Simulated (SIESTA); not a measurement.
## Short convergence ladders for Ni3Al (P4mm, 4 atoms in the cell)

```yaml
crystal:
  lattice:
    - [3.58785, 0.00000, 0.00000]
    - [0.00000, 3.58785, 0.00000]
    - [0.00000, 0.00000, 3.58785]
  atoms:
    - { symbol: Al, position: [0.00000, 0.00000, 0.01394] }
    - { symbol: Ni, position: [0.00000, 0.50000, 0.50000], spin: 0.5 }
    - { symbol: Ni, position: [0.50000, 0.00000, 0.50000], spin: 0.5 }
    - { symbol: Ni, position: [0.50000, 0.50000, 0.00000], spin: 0.5 }
```
(The spins are starting values, not results.)

Base method: GGA PBE, numerical atomic orbitals DZP, PseudoDojo PBE standard norm-conserving potentials (rewritten from UPF to PSML) (SIESTA).

Base settings: XC.functional = GGA; XC.authors = PBE; potentials = PseudoDojo PBE standard; PAO.BasisSize = DZP; PAO.EnergyShift = 0.01 Ry; MeshCutoff = 400 Ry; kgrid.MonkhorstPack = 4 4 4; OccupationFunction = MP; OccupationMPOrder = 0; ElectronicTemperature = 0.1 eV.

**The k-point mesh**

The second cell is the first with its lattice scaled by 0.98.

Only quantities that move along the ladder and can be compared are tabulated.

The magnetic state is not the same in all runs (site moments differ, or a search went on to a lower state), so steps between rows are not convergence errors alone.

| kgrid.MonkhorstPack | free energy less the last step's (meV/atom) | energy of the compressed cell less the first (meV/atom) | pressure (GPa) | net moment (μB/atom) |
|---|---|---|---|---|
| 2 2 2 | -26.42 | 9.05 | -3.84 | 0.312 |
| 4 4 4 | -11.67 | 8.89 | -3.75 | 0.000 |
| 5 5 5 | 2.98 | 11.43 | -3.13 | 0.162 |
| 7 7 7 | -0.05 | 11.92 | -3.04 | 0.201 |
| 9 9 9 | 0.00 | 11.97 | -3.04 | 0.186 |

Coarsest kgrid.MonkhorstPack that holds the energy of the compressed cell less the first within 2 meV/atom of the last step, with all finer ones: 5 5 5; the step before is off by 3.1 meV/atom.

Coarsest kgrid.MonkhorstPack that holds the net moment within 0.05 μB/atom of the last step, with all finer ones: 5 5 5; the step before is off by 0.19 μB/atom.

Coarsest kgrid.MonkhorstPack that holds the pressure within 0.2 GPa of the last step, with all finer ones: 5 5 5; the step before is off by 0.71 GPa.

The energy difference between the two cells stays within 1 meV/atom of the last step's from 5 5 5 on, the total only from 7 7 7 on: much of the error is common to both cells and cancels.

Two neighbours can agree and both be off: 2 2 2 and 4 4 4 differ by 0.16 meV/atom in the energy of the compressed cell less the first, yet lie about 3.1 meV/atom from the last step.

**The k-point mesh at a smearing width of 0.02 eV**

In this ladder: ElectronicTemperature = 0.02 eV.

Only quantities that move along the ladder and can be compared are tabulated.

The net moment ends at 0.18 against 0.00 μB/atom in the base run. That comes from the base run's coarse 4 4 4 mesh, not from the smearing: at 0.1 eV the finest mesh gives 0.19 μB/atom too.

| kgrid.MonkhorstPack | free energy less the last step's (meV/atom) | pressure (GPa) | largest difference of a force vector from the last step's (eV/Å) | net moment (μB/atom) |
|---|---|---|---|---|
| 3 3 3 | 29.75 | -1.34 | 0.021 | 0.083 |
| 5 5 5 | 2.14 | -3.17 | 0.004 | 0.166 |
| 7 7 7 | -0.56 | -3.12 | 0.002 | 0.196 |
| 10 10 10 | 0.00 | -3.08 | 0.000 | 0.184 |

Coarsest kgrid.MonkhorstPack that holds the free energy within 5 meV/atom of the last step, with all finer ones: 5 5 5; the step before is off by 30 meV/atom.

Coarsest kgrid.MonkhorstPack that holds the forces within 0.01 eV/Å of the last step, with all finer ones: 5 5 5; the step before is off by 0.021 eV/Å.

Coarsest kgrid.MonkhorstPack that holds the net moment within 0.05 μB/atom of the last step, with all finer ones: 5 5 5; the step before is off by 0.10 μB/atom.

**The SCF threshold**

In this ladder: SCF.DM.Tolerance = default; SCF.DM.Converge = false; SCF.H.Converge = false; SCF.FreeE.Converge = true.

The mesh stays at the base's, so the ladder's end is converged at best in this setting alone.

Only quantities that move along the ladder and can be compared are tabulated.

| SCF.FreeE.Tolerance | free energy less the last step's (meV/atom) | pressure (GPa) | net moment (μB/atom) |
|---|---|---|---|
| 1.0E-01 eV | 25.87 | -3.39 | 0.194 |
| 1.0E-03 eV | 1.04 | -3.40 | 0.159 |
| 1.0E-05 eV | 0.05 | -3.75 | 0.014 |
| 1.0E-07 eV | 0.00 | -3.75 | 0.001 |

Coarsest SCF.FreeE.Tolerance that holds the pressure within 0.05 GPa of the last step, with all finer ones: 1.0E-05 eV; the step before is off by 0.35 GPa.

Coarsest SCF.FreeE.Tolerance that holds the free energy within 5 meV/atom of the last step, with all finer ones: 1.0E-03 eV; the step before is off by 26 meV/atom.

Coarsest SCF.FreeE.Tolerance that holds the net moment within 0.05 μB/atom of the last step, with all finer ones: 1.0E-05 eV; the step before is off by 0.16 μB/atom.

Two neighbours can agree and both be off: 1.0E-01 eV and 1.0E-03 eV differ by 0.01 GPa in the pressure, yet lie about 0.35 GPa from the last step.

On the base run: the starting cell has typed, rounded lattice constants, without a prior relaxation at this level. Its lattice was rescaled by up to half a per cent. One atom was moved a little off its site on purpose. The starting moments vanished: the run ended non-magnetic, which need not be the lowest state. Values carry the incompleteness of an atom-centred basis. In the base run, with a pressure of about -4 GPa the cell is away from its equilibrium volume at this level. Without a gap this mesh is coarse (it stands for a supercell whose shortest vector is 14 Å).
